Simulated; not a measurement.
# The (0001) surface of wurtzite AlN (2x2 N adatom at H3; a constructed slab, bottom: 3 H on 4 bottom sites)

The numbers are results of PBE (plane waves to 420 eV, PAW), not measurements.

Set-up: 44 atoms, H3Al20N21, 12.6 Å thick at the start with caps and adatoms (thin: gaps and levels are the slab's own); mesh 4x4x1; 0.025 eV smearing; dipole correction on; 8 atoms held, the rest relaxed; start symmetry kept, larger cells not searched; no spin, no spin-orbit, no U.

The gap of the slab on its k-mesh is 0.67 eV, the highest filled level below the top vacuum level comes out as 5.64 eV and the energy released by relaxation is 3.66 eV. The cost is about 13 core-minutes (a rough figure).
